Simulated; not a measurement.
A 64-atom cell of (Al,Ga)As started in the zinc blende structure, site fractions Al 0.500, Ga 0.500, short-range order +0.19 among the nearest mixed sites of the first mixed sublattice (0 is random, a negative value favours unlike neighbours), space group P1 at the end. The mixed sublattice has 32 sites.

The mixing enthalpy is taken against the end members in the zinc blende type, relaxed in the same cell and mesh.

Level of theory: PBE (plane waves to 420 eV, PAW). Scalar-relativistic, without spin–orbit coupling; PBE gaps are too small against experiment. Its k-point mesh 2×2×2 shifted by 0.5, 0.5, 0.5, Fermi–Dirac width 0.01 eV.

| cell | energy at zero smearing (eV) |
|---|---|
| AlAs | -172627.674 |
| GaAs | -276475.429 |
| AlGaAs2 | -224551.397 |

Work out the mixing enthalpy per mixed site and the interaction parameter Ω of a regular solution.

With x = 16/32 of the second end member, ΔH = [-224551.397 − 16/32 × (-172627.674) − 16/32 × (-276475.429)] / 32 = 4.8 meV against the separate end members. Ω = ΔH / x(1 − x) = 19 meV, which puts the top of the miscibility gap of this model at Ω / 2k = 110 K. A regular solution assumes random mixing, while this one cell is clustered (short-range order +0.19), so Ω and the temperature are rough estimates for the random alloy.
